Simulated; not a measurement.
Start from Si in the diamond structure (space group Fd-3m, No. 227; a = 5.470 Å). Axes: x, y, z lie along the cube axes.

Computed with PBE, spin-orbit coupling left out.

Before the change:

| Quantity | Result |
|---|---|
| Shortest interatomic distance | 2.369 Å |
| Valence-band top at Γ | 0.00, 0.00, 0.00 eV |
| Pressure | 0.00 GPa |
| Band gap | 0.61 eV |

Modification: uniaxial strain ε_zz = +1.00 %, all other strain components held at zero, atoms relaxed at fixed cell.

Question: Predict the new energy relative to the base, shortest interatomic distance, valence-band top at Γ, pressure and band gap.

Answer: The energy increases by 1.0 meV/atom; the shortest interatomic distance rises by 0.008 Å (2.369 Å → 2.377 Å); the valence-band top at Γ (three highest levels, from the VBM) becomes 0.00, 0.00, -0.07 eV (base: 0.00, 0.00, 0.00 eV); the pressure (mean of the normal stresses, compression positive) goes from zero to -0.87 GPa; the band gap decreases by 0.03 eV to 0.58 eV.

No phonon test of stability was made.
